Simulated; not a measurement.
## GaN, element substitutions

The reference is GaN in the zinc blende structure (space group F-43m, No. 216; a = 4.498 Å).

Each row replaces one element on all its sites; cell and atoms are relaxed.

Levels (PAW, earlier PAW set): PBEsol (420 eV, without spin-orbit coupling); r2SCAN (500 eV, no SOC); PBEsol+SOC (420 eV, with spin-orbit coupling); HSE06 (420 eV, no spin-orbit coupling); HSE06+SOC (420 eV, noncollinear with spin-orbit coupling).

Band gaps by level, all at the geometries relaxed with PBEsol:

```json
[
 {"case": "base", "PBEsol": "1.70 eV", "r2SCAN": "2.17 eV", "PBEsol+SOC": "1.70 eV", "HSE06": "3.00 eV", "HSE06+SOC": "2.99 eV"},
 {"case": "Ga → B", "PBEsol": "4.29 eV", "r2SCAN": "5.00 eV", "PBEsol+SOC": "4.29 eV", "HSE06": "5.79 eV", "HSE06+SOC": "5.79 eV"},
 {"case": "Ga → Al", "PBEsol": "3.19 eV", "r2SCAN": "3.93 eV", "PBEsol+SOC": "3.19 eV", "HSE06": "4.55 eV", "HSE06+SOC": "4.54 eV"},
 {"case": "N → Sb", "PBEsol": "zero", "r2SCAN": "0.50 eV", "PBEsol+SOC": "zero", "HSE06": "–", "HSE06+SOC": "–"}
]
```

Single points use the geometry relaxed with PBEsol. HSE06 gaps are upper bounds (no full band path). Differences between runs with and without spin-orbit coupling are approximate. Spin-orbit coupling, missing from the scalar runs, can matter with Sb. Whether these cells are dynamically stable was not tested. The runs without spin-orbit coupling are not spin-polarised. This is not the structure that GaN has at room temperature and ambient pressure. This is not the structure that AlN has at room temperature and ambient pressure. The zero or small gap of GaSb can change with the level of theory.
